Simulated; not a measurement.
Output of an unnamed-code run (abridged):

```
WARN the atoms were moved onto the symmetric positions of the space group found under crystal.symmetry.tolerance 1.0e-5 (fractional …
WARN basis.ecutwfc = 420 eV, the default
WARN dft: RAYON_NUM_THREADS=1 ignored (pool sized by the plan → 1); use --threads N
Pseudopotentials: kind: paw
Pseudopotential: Fe, paw, valence charge 16
Pseudopotential: Sb, paw, valence charge 15
Crystal: 8 atoms, lattice volume = 113.950 Å³
Basis set: ecut = 420 eV, 2253 PW (Γ), exchange–correlation on 80×80×60 points (8 copies of the dense FFT grid, shifted against one another)
Bands: 90, of which v1, the nominal top of the filled ones, is band 63 counted from 1 (62 counted from 0)
Symmetry: 24 space group operations
Space group: P63/mmc (ITA 194), of the structure as read, at distance tolerance 4.8e-5 Å
Magnetic group: BNS 194.263 (UNI 1493), of the structure as read, at distance tolerance 4.8e-5 Å
k-points: 15 of 125
PAW frozen core: Fe, regenerated for the run's functional, and the local potential with it
PAW frozen core: Sb, regenerated for the run's functional, and the local potential with it
Initial density: superposition of atomic densities (chi_scale 0.1, normalization cell)
Starting moments: Σ|m| = 24 μB on 6 of 8 sites
Initial wavefunctions: pseudopotential atomic-orbital guess
Eigensolver: davidson
Functional: x = pbesol(κ = 0.804, μ = 0.12345679012345678), c = pbesol(β = 0.046)
SCF iter   1: F=—  HF=-39506.652573 eV  |F-HF|=—  |Δ(HF+E_count)|=         —  Δρ=1.10e-1 (↑1.10e-1 ↓7.74e-2)  dr2=5.55e0  dr2_m=8.52e0  M=15.909 μB ∫|m|=16.380 μB  β_m=0.30  ethr=3.10e-3  ⟨swp⟩=6.5  Hψ=10390  notcnv=0  defer=19
Mixer restart at iter 1: flushing history
all-band conjugate gradients solve this SCF's bands
preconditioner: auto → Kerker (q_TF=auto, 2.774 Å⁻¹)
spin=Collinear: Kerker preconditioning applied to the charge; magnetization (m = ρ↑ − ρ↓) channel mixes plain (no charge-response kernel on spin).
SCF iter   2: F=—  HF=-39506.119828 eV  |F-HF|=—  |Δ(HF+E_count)|=   5.33e-1  Δρ=6.48e-2 (↑6.38e-2 ↓6.48e-2)  dr2=3.52e0  dr2_m=4.03e0  M=15.821 μB ∫|m|=16.338 μB  β_m=0.59  ethr=3.10e-3  ⟨swp⟩=2.0  Hψ=3535  notcnv=0  defer=344
   [... lines left out ...]
SCF iter  12: F=—  HF=-39508.580155 eV  |F-HF|=—  |Δ(HF+E_count)|=   8.56e-6  S|Δr|=    0.00e0  Δρ=3.20e-4 (↑3.20e-4 ↓1.18e-4)  dr2=1.61e-4  dr2_m=1.25e-5  M=15.019 μB ∫|m|=15.639 μB  β_m=0.70  ethr=5.40e-8  ⟨swp⟩=2.1  Hψ=4281  notcnv=0  defer=353
SCF iter  13: F=—  HF=-39508.580117 eV  |F-HF|=—  |Δ(HF+E_count)|=   3.84e-5  S|Δr|=    0.00e0  Δρ=4.61e-5 (↑2.71e-5 ↓4.61e-5)  dr2=1.45e-6  dr2_m=1.23e-6  M=15.024 μB ∫|m|=15.643 μB  β_m=0.83  ethr=5.40e-8  ⟨swp⟩=2.0  Hψ=4059  notcnv=0  defer=353
SCF iter  14: F=—  HF=-39508.580117 eV  |F-HF|=—  |Δ(HF+E_count)|=   7.40e-8  S|Δr|=    0.00e0  Δρ=1.08e-5 (↑4.97e-6 ↓1.08e-5)  dr2=2.18e-7  dr2_m=2.60e-8  M=15.024 μB ∫|m|=15.644 μB  β_m=0.84  ethr=1.15e-9  ⟨swp⟩=2.0  Hψ=3161  notcnv=0  defer=353
SCF iter  15: F=-39508.580116 eV  HF=-39508.580116 eV  |F-HF|=1.88e-8  |Δ(HF+E_count)|=   3.16e-8  S|Δr|=    0.00e0  Δρ=3.74e-6 (↑3.19e-6 ↓3.74e-6)  dr2=3.65e-8  dr2_m=7.57e-10  M=15.024 μB ∫|m|=15.644 μB  ethr=7.94e-11  ⟨swp⟩=10.6  Hψ=12665  notcnv=0
SCF 1 converged in 15 iterations: F = -39508.580116 eV  dr2 = 3.65e-8
Stability not checked (fill_not_monotonic)
SCF converged after 15 iterations
Magnetization: 15.0244 μB (70.5122 up, 55.4878 down)
Absolute magnetization: 15.6446 μB (∫|ρ↑−ρ↓|, with the PAW one-centre terms)
Spin contamination: 0.2634 ħ² per cell (⟨S²⟩ above its minimum at these occupations)
Per-site moments (μB) at R_I (Å): [(2.49911366809005, 1.034981406196082), (2.4991136680900508, 1.0349814061960823), (2.4991136680900508, 1.0349814061960823), (2.499113668090051, 1.0349814061960823), (2.4991136680900476, 1.034981406196082), [...]
Free energy (F): -39508.580116 eV
Harris-Foulkes:  -39508.580116 eV  (|F-HF|=1.88e-8)
Internal energy: -39508.582752 eV  (E = F + TS)
E sigma→0 (E₀):  -39508.580995 eV
Entropy (-TS):   0.002635 eV (0.329 meV/atom)
Fermi energy:    17.202643 eV
--- Per-component energies (eV) ---
  E_band       = -1551.280176
  E_kinetic    = 2311.430285
  E_local      = -16521.628893  (includes V_loc(G=0)·N_el)
  E_nonlocal   = 2553.289732
  E_hartree    = 6910.949754
  E_xc         = -852.077470
  E_vxc        = -1027.641876  (∫ρ·V_xc dr)
  E_paw        = -17058.268742  (= ΣΔE_a)
  E_vpaw       = -2688.594295  (= ΣTr[D̂ρ^β])
  E_aug_tail   = -0.005570  (compensation charges beyond the density's cutoff)
  E_ewald      = -16854.010770
  E_core_change = 1.738922  (= ΣΔE_core)
  E_smearing   = 0.002635  (= −TS)
  E_closure    = 0.000000  (closes the sum)
  Σ components = -39508.580116   (vs F -39508.580116, Δ=0.00e0)
--- Forces (eV/Å), atoms counted from 1 ---
  atom   1  Fe    -0.21736903    -0.12549807     0.00000000
  atom   2  Fe     0.21736903     0.12549807     0.00000000
  atom   3  Fe     0.00000000    -0.25099614     0.00000000
  atom   4  Fe     0.00000000     0.25099614     0.00000000
  atom   5  Fe     0.21736903    -0.12549807     0.00000000
  atom   6  Fe    -0.21736903     0.12549807     0.00000000
   [... lines left out ...]
  max |Σ_I F_I| component: 8.33e-17 eV/Å
--- Stress (GPa, compression-positive) ---
       -7.292404       0.000000       0.000000
        0.000000      -7.292404       0.000000
        0.000000       0.000000      -7.673060
  P = ⅓ Tr σ = -7.4193 GPa (-74.193 kbar)
  The stress holds the Pulay correction. Without it, at fixed plane waves, as pw.x and ABINIT print it: P = -7.5217 GPa
--- Band table (eV; the first three rows and the last of 30) ---
  k-point 0 ↑: bands = ["-70.9067", "-70.8771", "-70.8771", "-70.8754", "-70.8617", "-70.8617", "-37.1807", "-37.1657", "-37.1657", "-37.1652", "-37.1473", "-37.1473", "-37.1395", "-37.1072", "-37.0948", "-37.0948", "-37.0467", "-36.9970", [...]
  k-point 1 ↑: bands = ["-70.9037", "-70.8784", "-70.8756", "-70.8756", "-70.8631", "-70.8631", "-37.1793", "-37.1770", "-37.1770", "-37.1672", "-37.1569", "-37.1569", "-37.1225", "-37.1015", "-37.0721", "-37.0721", "-37.0525", "-36.9990", [...]
  k-point 2 ↑: bands = ["-70.8959", "-70.8862", "-70.8717", "-70.8717", "-70.8670", "-70.8670", "-37.1846", "-37.1846", "-37.1757", "-37.1752", "-37.1752", "-37.1712", "-37.0864", "-37.0792", "-37.0677", "-37.0349", "-37.0349", "-37.0258", [...]
  k-point 14 ↓: bands = ["-68.0411", "-68.0304", "-68.0183", "-68.0173", "-68.0128", "-68.0118", "-34.4001", "-34.3948", "-34.3877", "-34.3813", "-34.3797", "-34.3766", "-34.2960", "-34.2925", "-34.2705", "-34.2539", "-34.2514", "-34.2443", [...]
```

The structure:

```xyz
8
Lattice="5.4938 0.0000 0.0000 -2.7469 4.7578 0.0000 0.0000 0.0000 4.3595" Properties=species:S:1:pos:R:3 pbc="T T T"
Fe     1.2545     0.7243     3.2696
Fe     1.4924     4.0335     1.0899
Fe     0.0000     1.4486     1.0899
Fe     2.7469     3.3092     3.2696
Fe     4.2393     0.7243     3.2696
Fe    -1.4924     4.0335     1.0899
Sb     2.7469     1.5859     1.0899
Sb     0.0000     3.1718     3.2696
```
Moments meant for the start (each program seeds them in its own way; μB, in the order of the atoms Fe Fe Fe Fe Fe Fe Sb Sb): 4.0 4.0 4.0 4.0 4.0 4.0 0.0 0.0.

Problem. What input produced this log?

Solution. Other spellings and defaults could give the same log, and not every line can be read from it. The input that was run (DFT, PBEsol, plane waves, PAW files made with PBE):

Unnamed-code input:
```yaml
# Fe3Sb
crystal:
  lattice:
    - [5.493800, 0.000000, 0.000000]
    - [-2.746900, 4.757770, 0.000000]
    - [0.000000, 0.000000, 4.359530]
  atoms:
    - { symbol: Fe, position: [0.304470, 0.152235, 0.750000], spin: 4.0 }
    - { symbol: Fe, position: [0.695530, 0.847765, 0.250000], spin: 4.0 }
    - { symbol: Fe, position: [0.152235, 0.304470, 0.250000], spin: 4.0 }
    - { symbol: Fe, position: [0.847765, 0.695530, 0.750000], spin: 4.0 }
    - { symbol: Fe, position: [0.847765, 0.152235, 0.750000], spin: 4.0 }
    - { symbol: Fe, position: [0.152235, 0.847765, 0.250000], spin: 4.0 }
    - { symbol: Sb, position: [0.666667, 0.333333, 0.250000] }
    - { symbol: Sb, position: [0.333333, 0.666667, 0.750000] }
kpoints:
  mp_grid:
    grid: [5, 5, 5]
hamiltonian:
  xc: pbesol
  pseudopotentials:
    paw: { folder: ./paw }
    kind: paw
magnetization:
  spin_polarized: true
scf:
  occupations:
    method: cold
    width: 0.2
output:
  forces: true
  eigenvalues: true
  stress: true
```

The starting cell comes from a database of computed structures (which also holds hypothetical and non-ambient phases and stackings), without a prior relaxation at this level. Spin-orbit coupling is off. The magnetic order is the one reached from the typed start; others were not searched systematically. With a pressure of about -7 GPa the cell is away from its equilibrium volume at this level. The unnamed code's pressure includes its estimate of the finite-basis (Pulay) stress.

The unnamed code is a program for electronic structure.
